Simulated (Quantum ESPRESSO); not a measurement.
## Sensitivity of a calculation on FeAl (Pm, 2 atoms in the cell) to its settings

```
CELL_PARAMETERS angstrom
      2.91000     0.00000     0.00000
      0.00000     2.91000     0.00000
      0.00000     0.00000     2.91000
ATOMIC_POSITIONS crystal
  Al 0.50005 0.49897 0.49467
  Fe 0.99995 0.00103 0.00533
```

Base run A: PBE, PSlibrary PAW (PBE) pseudopotentials (Quantum ESPRESSO), self-consistent single point.

Its settings: ecutwfc = 55 Ry; ecutrho = 330 Ry; occupations = smearing; smearing = gaussian; degauss = 0.019992 Ry; potentials = {Al: Al.pbe-n-kjpaw_psl.1.0.0.UPF, Fe: Fe.pbe-n-kjpaw_psl.1.0.0.UPF}; K_POINTS = automatic 9 9 9 1 1 1; conv_thr = 1e-11 Ry.

The starting cell has typed, rounded lattice constants, without a prior relaxation at this level. Its atoms were displaced at random from the sites of space group no. 221. Spin polarisation is off except in run C, whose small starting moment doesn't rule out a magnetic state of lower energy: PBE usually makes ordered FeAl ferromagnetic. In the base run, with a pressure of about -6 GPa the cell is away from its equilibrium volume at this level.

ΔF is the free energy per atom less that of run A. A dash stands where there is no value to compare (another energy zero or no entropy term, no result, no spin, no clean gap, or a mesh too coarse for one). Absolute energies have different zeros for different potentials, functionals, Hubbard and dispersion terms and are not compared across them.

Run A gave: pressure (GPa) -6.38; largest force (eV/Å) 0.224; k-points 365; valence electrons 11.

Runs:
- B: 2 x 2 x 2 supercell at the zone centre alone; K_POINTS: automatic 9 9 9 1 1 1 → automatic 1 1 1 0 0 0
- C: parallel starting moments (0 0.2 μB); nspin: default → 2
- D: ecutwfc: 55 Ry → 22 Ry; ecutrho: 330 Ry → 132 Ry
- E: ecutwfc: 55 Ry → 33 Ry; ecutrho: 330 Ry → 198 Ry
- F: nbnd: default → 8
- G: degauss: 0.019992 Ry → 0.0073499 Ry
- H: K_POINTS: automatic 9 9 9 1 1 1 → automatic 8 8 8 0 0 0
- I: conv_thr: 1e-11 Ry → 0.0001 Ry
- J: input_dft: default → vdw-df-cx [vdW-DF-cx]

### Question
What does run E change against A?

### Answer
The free energy rises by 26.8 meV/atom, the pressure goes from -6.38 to -6.78 GPa and the largest force stays at 0.224 eV/Å.

```json
[
 {"run": "A", "ΔF (meV/atom)": "0.00", "pressure (GPa)": "-6.38", "largest force (eV/Å)": "0.224", "k-points": "365", "valence electrons": "11"},
 {"run": "B", "ΔF (meV/atom)": "19.5", "pressure (GPa)": "-3.18", "largest force (eV/Å)": "0.283", "k-points": "1", "valence electrons": "88"},
 {"run": "C", "ΔF (meV/atom)": "0.08", "pressure (GPa)": "-6.37", "largest force (eV/Å)": "0.224", "k-points": "365", "valence electrons": "11"},
 {"run": "D", "ΔF (meV/atom)": "1191.0", "pressure (GPa)": "-89.35", "largest force (eV/Å)": "0.214", "k-points": "365", "valence electrons": "11"},
 {"run": "E", "ΔF (meV/atom)": "26.8", "pressure (GPa)": "-6.78", "largest force (eV/Å)": "0.224", "k-points": "365", "valence electrons": "11"},
 {"run": "F", "ΔF (meV/atom)": "0.00", "pressure (GPa)": "-6.38", "largest force (eV/Å)": "0.224", "k-points": "365", "valence electrons": "11"},
 {"run": "G", "ΔF (meV/atom)": "25.6", "pressure (GPa)": "-6.75", "largest force (eV/Å)": "0.225", "k-points": "365", "valence electrons": "11"},
 {"run": "H", "ΔF (meV/atom)": "2.3", "pressure (GPa)": "-6.29", "largest force (eV/Å)": "0.225", "k-points": "260", "valence electrons": "11"},
 {"run": "I", "ΔF (meV/atom)": "0.03", "pressure (GPa)": "-5.68", "largest force (eV/Å)": "0.223", "k-points": "365", "valence electrons": "11"},
 {"run": "J", "ΔF (meV/atom)": "–", "pressure (GPa)": "-9.63", "largest force (eV/Å)": "0.222", "k-points": "365", "valence electrons": "11"}
]
```
